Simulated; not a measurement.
## Fluorite NiSi2: bulk modulus by level of theory

No measured value is used here.

| level (code) | value (GPa) | cell (Å³/atom) |
|---|---|---|
| LDA | 167 | 12.76 |
| BLYP | [?] | 14.21 |
| PBE | [?] | 13.46 |
| revPBE | [?] | 13.63 |
| PBE-D4 | 160 | 13.00 |
| rVV10 | [?] | 13.67 |
| r²SCAN | 162 | 13.02 |
| r²SCAN-D4 | 167 | 12.88 |
| r²SCAN+rVV10 | 165 | 12.95 |
| HSE06 | 162 | 13.01 |
| r²SCAN0 | 178 | 12.67 |
| r²SCANh | 161 | 12.89 |

Q: Complete the blanks.

A: 
- BLYP, value (GPa): 114
- PBE, value (GPa): 146
- revPBE, value (GPa): 141
- rVV10, value (GPa): 137

The crystal itself was run without spin with LDA, BLYP, PBE, revPBE, PBE-D4, rVV10, r²SCAN, r²SCAN-D4, r²SCAN+rVV10, HSE06, r²SCAN0, r²SCANh; a magnetic state was not tried in these runs. HSE06, r²SCAN0, r²SCANh: the run has no spin polarisation, so it can have missed a magnetic state. Each level is taken at its own relaxed cell. Cutoffs differ between the levels. The hybrids (HSE06, r²SCAN0, r²SCANh) ran on a 10×10×10 k mesh, the other levels on 18×18×18. NiSi2 is a metal, so the hybrids' bulk moduli can be off by several GPa from the coarser mesh, and r²SCANh's place below both r²SCAN and r²SCAN0 shouldn't be read as an effect of exact exchange. The program's density-functional and Hartree–Fock values are scalar-relativistic unless marked +SOC, with PAW data made under PBE.
